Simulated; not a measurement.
This concerns the energy of one form of TaNO over another. The value is E(A) − E(B), in meV per atom.

A: TaNO (Imma), 6 atoms in the cell; this is a structure built by hand that this text hasn't matched to a measured one, relaxed from a symmetric start without random displacements, so that it may be a saddle point rather than a minimum, k-point mesh 10×10×10 on the run's own vectors.
```xyz
6
Lattice="0.0000 -3.8353 0.0000 4.0810 0.0000 0.0000 -2.0405 1.9177 5.0550" Properties=species:S:1:pos:R:3 pbc="T T T"
Ta     2.0405    -2.8765     1.4161
Ta     0.0000     0.9588     3.6389
N      2.0405     0.9588     3.3917
O      2.0405    -0.9588     0.8302
N      0.0000    -2.8765     1.6632
O      0.0000    -0.9588     4.2248
```

B: TaNO (P2₁/c), 12 atoms in the cell, k-point mesh 8×8×8 on the run's own vectors.
```
TaNO
1.0
    5.00430     0.00000    -0.00692
    0.00000     5.06212     0.00000
   -0.87417     0.00000     5.14819
Ta N O
4 4 4
Cartesian
  0.84318   2.29865   3.68493
  3.28695   2.76347   1.45634
  2.84986   4.82971   4.03044
  1.28026   0.23241   1.11083
  1.36474   3.76649   5.03654
  2.76539   1.29563   0.10473
  2.32831   1.23543   2.67882
  1.80182   3.82669   2.46245
  0.00727   1.64580   1.78886
  4.12285   3.41632   3.35241
  4.55994   4.17686   0.77831
 -0.42981   0.88526   4.36295
```

Plane-wave PAW calculations with the program, its default PAW set, cutoff 420 eV, 500 eV for r2SCAN. The structures are at rest with PBE; other levels are single points on them. HSE06 runs on coarser k-point meshes, mended by the PBE difference between the two meshes. Neutral cells; Fermi-Dirac smearing of at most 0.05 eV in the solids, energies taken to zero width. The lattices are those relaxed with PBE, so at other levels the solids can be strained, which adds to the spread. A dispersion term (D3(BJ), or D4 for r2SCAN) was computed beside these levels and is taken off wherever the name lacks it. Nuclei at rest; no vibrational terms. No structure search was made; lower ones may exist. Spin-orbit coupling is left out.

Question: Give the value at the level r2SCAN.

Answer: 88 meV/atom for A less B, so TaNO (P2₁/c) (B) lies lower.

Question: What does HSE06 give, and how far is it from r2SCAN?

Answer: 
```tsv
Functional	value (meV/atom)	less r2SCAN
HSE06	81	-7
```

HSE06 (81) and r2SCAN (88) lie 7 meV/atom apart. This is the gap between these two levels only, not the spread over functionals at large.
